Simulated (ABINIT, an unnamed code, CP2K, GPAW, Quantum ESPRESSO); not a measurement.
**One structure in several programs: HfSb4Mo (Cm, 6 atoms in the cell)**

Self-consistent single point.

```xyz
6
Lattice="5.1075 -1.8151 0.0000 5.1075 1.8151 0.0000 -4.1387 0.0000 7.2525" Properties=species:S:1:pos:R:3 pbc="T T T"
Hf     0.7570     0.0000     1.3835
Sb     6.8005     0.0000     3.4587
Sb    -0.6620     0.0000     3.9611
Sb     3.6519     0.0000     0.6830
Sb     2.3794     0.0000     6.4104
Mo     5.3130     0.0000     5.8607
```

All programs got the same cell, k-point mesh and kind of occupations (in the unnamed code's words: kpoints.mp_grid.grid = 5 5 2; scf.occupations.method = fermi_dirac; scf.occupations.width = 0.1 eV); potentials, basis and cutoffs are each program's usual ones.

| code | model | pressure (GPa) | largest force (eV/Å) | k-points | cutoff |
|---|---|---|---|---|---|
| CP2K | LDA (Pade form), GPW, DZVP-MOLOPT-SR-GTH basis, GTH-PADE potentials (GTH_POTENTIALS) | -3.96 | 0.284 | 26 | grid 500 Ry |
| ABINIT | LDA (PW92), norm-conserving pseudopotentials (PseudoDojo nc-sr-04 LDA standard) | -2.08 | 0.152 | 18 | 42 Ha |
| unnamed code | LDA (PW92), PAW files made with PBE | -1.96 | 0.133 | 18 | default |
| GPAW | LDA (Perdew-Wang 92), GPAW PAW datasets LDA (gpaw-data 1.0.1) | -2.44 | 0.120 | 18 | 600 eV |
| Quantum ESPRESSO | LDA (PZ), PSlibrary ultrasoft (LDA) pseudopotentials | -2.25 | 0.150 | 18 | 55 Ry |

Size of the force on each atom (eV/Å): Sizes of forces hide their directions.

```csv
code,Hf1,Sb2,Sb3,Sb4,Sb5,Mo6
CP2K,0.017,0.284,0.095,0.272,0.111,0.030
ABINIT,0.066,0.076,0.047,0.152,0.095,0.032
unnamed code,0.056,0.035,0.086,0.129,0.133,0.026
GPAW,0.060,0.018,0.101,0.095,0.120,0.037
Quantum ESPRESSO,0.073,0.058,0.059,0.150,0.114,0.033
```

The spread over the programs that give each value: pressure within 2.00 GPa; largest force within 0.164 eV/Å.

The starting cell comes from a database of computed structures (which also holds hypothetical and non-ambient phases and stackings), without a prior relaxation at this level. Its lattice was rescaled by a random factor within 2.5 % of one. On the unnamed code's run: Spin-orbit coupling is off. Spin polarisation is off.

Problem. Why do the programs differ, and what cannot be compared?

Solution. Differences of this kind can come from the potentials, where these differ, and from what each basis and cutoff leave unconverged. The valence holds different numbers of electrons (CP2K 46, ABINIT 86, the unnamed code 100, GPAW 86, Quantum ESPRESSO 46). The zero of total energies and Fermi levels follows the potentials and each program's conventions, so they are not compared here. CP2K uses small atom-centred bases, whose incompleteness enters pressures, forces and empty levels differently from a plane-wave cutoff. The unnamed code's pressure is given at a fixed set of plane waves, as the other plane-wave codes print theirs. The same LDA comes in different parametrisations, which differ slightly. The programs reduce the same mesh by symmetry to different extents, which changes the work and not the result. In the pressure, CP2K (by 1.80) lies more than 1 GPa from the median of the plane-wave programs. In the force vectors, CP2K (by 0.248) lies more than 0.08 eV/Å from the median of the plane-wave programs.

The shared mesh is coarse (it stands for a supercell whose shortest vector is 17 Å), so the values are not converged in it.

Keys are those of the unnamed code.
